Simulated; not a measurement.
A 65-atom cell of C interstitial started as a split pair with C in diamond, charge +1, off equilibrium (a step of a relaxation). All values below come from PBE, PAW (plane waves to 420 eV). 2×2×2 shifted k-points, spin-polarised from a moment of 1 μB. The relaxation began from the geometry relaxed at the charge before, with small random moves. Other starts of this defect can end lower.

```
65
Lattice="7.143 0.000 0.000 0.000 7.143 0.000 0.000 0.000 7.143" Properties=species:S:1:pos:R:3 pbc="T T T"
C     -0.007     1.758     1.750
C      1.078     0.869     1.026
C      0.901     2.669     2.642
C      1.866    -0.024     1.893
C      1.857     1.839     0.021
C      2.731     0.899     2.747
C      2.673     2.734     0.901
C     -0.008    -0.034     3.585
C     -0.017     1.783     5.364
C      0.868     0.905     4.455
C      0.882     2.628     6.243
C      1.891     0.013     5.311
C      1.782     1.789     3.582
C      2.747     0.922     6.237
C      2.665     2.680     4.467
C      0.029     3.583    -0.013
C      0.006     5.391     1.752
C      0.857     4.471     0.895
C      0.916     6.236     2.705
C      1.770     3.584     1.785
C      1.855     5.360     0.006
C      2.665     4.461     2.682
C      2.725     6.216     0.943
C     -0.006     3.570     3.575
C     -0.013     5.377     5.371
C      0.923     4.474     4.469
C      1.078     6.234     6.165
C      1.772     3.554     5.358
C      1.782     5.355     3.563
C      2.677     4.432     6.279
C      2.673     6.246     4.428
C      3.558     0.022    -0.025
C      3.557     1.799     1.800
C      4.434     0.928     0.886
C      4.472     2.677     2.678
C      5.262    -0.021     1.892
C      5.284     1.795     0.017
C      6.235     0.896     2.650
C      6.262     2.673     0.845
C      3.569     0.002     3.567
C      3.579     1.799     5.348
C      4.449     0.872     4.446
C      4.416     2.713     6.235
C      5.284    -0.014     5.254
C      5.361     1.787     3.565
C      6.033     0.900     6.114
C      6.240     2.709     4.460
C      3.573     3.567     0.000
C      3.578     5.345     1.798
C      4.445     4.404     0.907
C      4.450     6.236     2.692
C      5.365     3.555     1.776
C      5.300     5.319    -0.018
C      6.269     4.444     2.697
C      6.024     6.250     1.028
C      3.569     3.574     3.575
C      3.564     5.338     5.348
C      4.468     4.455     4.467
C      4.404     6.254     6.254
C      5.370     3.584     5.365
C      5.359     5.350     3.580
C      6.232     4.511     6.260
C      6.260     6.230     4.445
C     -0.669     0.001    -0.025
C      0.633    -0.037     0.006
```

Which atoms (counted from 1) feel the largest forces, and how much energy is released by the end of this relaxation?


```json
[
 {"atom": "C55", "Fx": "1.81", "Fy": "-0.89", "Fz": "-2.72", "size (eV/Å)": "3.38"},
 {"atom": "C36", "Fx": "0.01", "Fy": "2.02", "Fz": "-1.78", "size (eV/Å)": "2.69"},
 {"atom": "C37", "Fx": "0.25", "Fy": "1.42", "Fz": "-1.91", "size (eV/Å)": "2.39"},
 {"atom": "C51", "Fx": "-1.17", "Fy": "-0.22", "Fz": "1.89", "size (eV/Å)": "2.24"},
 {"atom": "C2", "Fx": "-0.12", "Fy": "0.95", "Fz": "-2.02", "size (eV/Å)": "2.24"},
 {"atom": "C34", "Fx": "-1.04", "Fy": "-1.14", "Fz": "1.58", "size (eV/Å)": "2.21"}
]
```
Relaxation lowers the energy by 1.35 eV.
